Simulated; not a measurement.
Nb: energy against volume

Nb (bcc, Im-3m, 17.530 Å³/atom and stress up to 0.01 GPa in the relaxed cell, cube axes along x, y and z) under an equal strain ε along all three axes. PBEsol in a plane-wave DFT program (PAW, default set), 420 eV, 28×28×28 Γ-centred mesh, Fermi-Dirac smearing 0.10 eV.

Here V stands for volume and E for E less E0.

| volume (Å³/atom) | E less E0 (meV/atom) | pressure (GPa) |
|---|---|---|
| 16.4988 | 35.78 | 12.23 |
| 16.7526 | 19.53 | 8.90 |
| 17.0090 | 8.27 | 5.76 |
| 17.2680 | 1.83 | 2.79 |
| 17.5297 | 0.00 | 0.00 |
| 17.7939 | 2.61 | -2.63 |
| 18.0608 | 9.48 | -5.11 |
| 18.3304 | 20.45 | -7.44 |
| 18.6026 | 35.36 | -9.63 |
| 19.1551 | ? | ? |

Taking the third-order Birch-Murnaghan form, a cubic in V^(-2/3) for E over the 9 complete rows: With u = V^(-2/3) - 0.148, the rows have u = 0.006300, 0.004737, 0.003198, 0.001683, 0.000189, -0.001281, -0.002730, -0.004158, -0.005565. Least squares gives E = 0.090 - 666.8·u + 1012495·u² - 1175057·u³. Residuals (row less fit): -0.001, 0.004, -0.004, 0.000, 0.000, 0.002, 0.000, -0.002, 0.001; standard error 0.003 (degrees of freedom: 5). Its minimum lies at u = 0.000329, so V0 = (0.148329)^(-3/2) = 17.50. There d²E/du² = 2023000 and d³E/du³ = -7050000, so B0 = (4/9) × 17.50^(-7/3) × 2023000 × 0.160218 = 181 GPa (the last factor turns the table's units into GPa), and B0' = 4 + (2/3) × 0.148329 × (-7050000)/2023000 = 3.7. B0' rests on the cubic coefficient alone and has a standard error of 0.1 from these residuals.

**Question.** What does the fit predict for E at V = 19.1551, and how far is the calculated value from it?

**Answer.** u = -0.008317, so E = 0.090 - 666.8 × (-0.008317) + 1012495 × (-0.008317)² - 1175057 × (-0.008317)³ = 76.349 meV/atom. The calculation gives 76.37 meV/atom, 0.021 meV/atom above the prediction (0.0 % of the range of E in the table). The row lies outside the fitted rows, so this is an extrapolation. The scatter of the fitted rows lies at the last printed digit.

In a metal these values are sensitive to mesh and smearing; energies are taken to zero smearing, stresses follow the free energy. The runs aren't spin-polarised. Other structures, which can take over under pressure, weren't tried. The same form fitted to the pressure column gives B0' = 3.7; series where the two differ by over 0.4 aren't shown. Rows are the converged runs of the series near zero and its far end, less any whose ions stayed unrelaxed beside relaxed ones; series whose fitted rows scatter by over a few per cent of the range, as at a crossing or softening among them, aren't shown in this form.
